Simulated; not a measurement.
Migration barriers: interstitial Ti in rock-salt TiN, neutral cell

Consider interstitial Ti in rock-salt TiN, neutral cell. Level of theory: PBE, PAW (plane waves to 420 eV).

64-site cell at the relaxed PBE lattice, a 2×2×2 k-point mesh shifted by half a step, smearing 0.10 eV, spin-restricted, no finite-size correction. No zero-point or tunnelling terms. Sites that were not tried may lie lower.

Barriers: single points on a 4×4×4 k-point mesh shifted by half a step at the bands' geometries (they differ from the bands' own by up to 0.21 eV, and are uncertain by about as much).

```csv
Route,Start site over the lowest site run (eV),Hop (Å),Forward barrier (eV),Backward barrier (eV),Neighbours at the start,Neighbours at the saddle,Saddle order,"Forward, on the band's own sampling (eV)"
"several atoms move together, Ti the farthest",0.00,2.13,0.89,0.89,4 N at 1.89; 4 Ti at 2.29 Å,"2 N at 1.83, 2 N at 2.17; Ti at 1.94, Ti at 2.33 Å","not checked, on a symmetry element",0.69
```

Paths come from climbing-image nudged elastic band runs.  A band can be held on a symmetry element, so unchecked saddle points there may be too high.
